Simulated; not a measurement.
Start of a relaxation of Ag-slab on TiN(111), N-ended-slab (a run towards one local minimum of the spacing) (facing atoms over hollows or bridges; layers strained to one cell):

```
CELL_PARAMETERS angstrom
      3.02495     0.00000     0.00000
     -1.51248     2.61969     0.00000
      0.00000     0.00000    33.95900
ATOMIC_POSITIONS crystal
  N  0.33333 0.66667 0.26503
  Ti 0.66667 0.33333 0.30090
  N  0.00000 0.00000 0.33677
  Ti 0.33333 0.66667 0.37264
  N  0.66667 0.33333 0.40852
  Ti 0.00000 0.00000 0.44439
  N  0.33333 0.66667 0.48026
  Ag 0.66667 0.33333 0.52738
  Ag 0.33333 0.66667 0.59657
  Ag 0.00000 0.00000 0.66577
  Ag 0.66667 0.33333 0.73496
```

Level of theory: PBE+D3(BJ) (plane waves to 420 eV, PAW). Spin–orbit coupling is left out; the runs are not spin-polarised. Its k-point mesh 18×18×1, Fermi–Dirac width 0.05 eV. A dipole correction is on.

Held fixed: the whole cell; x and y of atoms 10, 11 are held; free forces relaxed under 0.012 eV/Å.

What does it relax into, and how much energy is released?

The energy falls by 1.923 eV, and the end has space group P3m1, which the start had and the run cannot lower; the largest move of an atom within the cell is 0.258 Å (N1).

```
CELL_PARAMETERS angstrom
      3.02495     0.00000     0.00000
     -1.51248     2.61969     0.00000
      0.00000     0.00000    33.95900
ATOMIC_POSITIONS crystal
  N  0.33333 0.66667 0.27263
  Ti 0.66667 0.33333 0.29484
  N  0.00000 0.00000 0.33948
  Ti 0.33333 0.66667 0.37221
  N  0.66667 0.33333 0.40780
  Ti 0.00000 0.00000 0.44765
  N  0.33333 0.66667 0.47406
  Ag 0.66667 0.33333 0.53198
  Ag 0.33333 0.66667 0.59778
  Ag 0.00000 0.00000 0.66411
  Ag 0.66667 0.33333 0.73065
```
